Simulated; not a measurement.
# KZnF3: response to strain

Take KZnF3 in the cubic perovskite structure (space group Pm-3m, No. 221) as the base.

```
CELL_PARAMETERS angstrom
      4.12746     0.00000     0.00000
      0.00000     4.12746     0.00000
      0.00000     0.00000     4.12746
ATOMIC_POSITIONS crystal
  K  0.00000 0.00000 0.00000
  Zn 0.50000 0.50000 0.50000
  F  0.50000 0.00000 0.50000
  F  0.00000 0.50000 0.50000
  F  0.50000 0.50000 0.00000
```

Cartesian axes are those of the cell as printed.

Strains are applied to the cell and any free atomic positions relax; under biaxial strain the out-of-plane vector relaxes too.

Calculations: PBE (PAW; 420 eV plane waves; without spin-orbit coupling).

| biaxial strain, plane normal [111], relaxed out of plane (%) | out-of-plane strain (%) |
|---|---|
| -2.5 | 2.28 |
| -2 | 1.81 |
| -1.5 | 1.34 |
| -1 | 0.89 |
| -0.5 | ? |
| 0 | 0.00 |

Task: Fit ε⊥ = −νε + γε² (strains in %) to the rows shown and predict the withheld row.

Result: Least squares on the printed values gives ν = 0.87 (the biaxial Poisson response) and γ = 0.016 (largest residual 0.00 %); this predicts 0.44 %, and the run gives 0.44 %, in agreement.

Stability against distortions was not tested. Many cubic perovskites are stable only at high temperature; tilts and polar distortions were not tested.
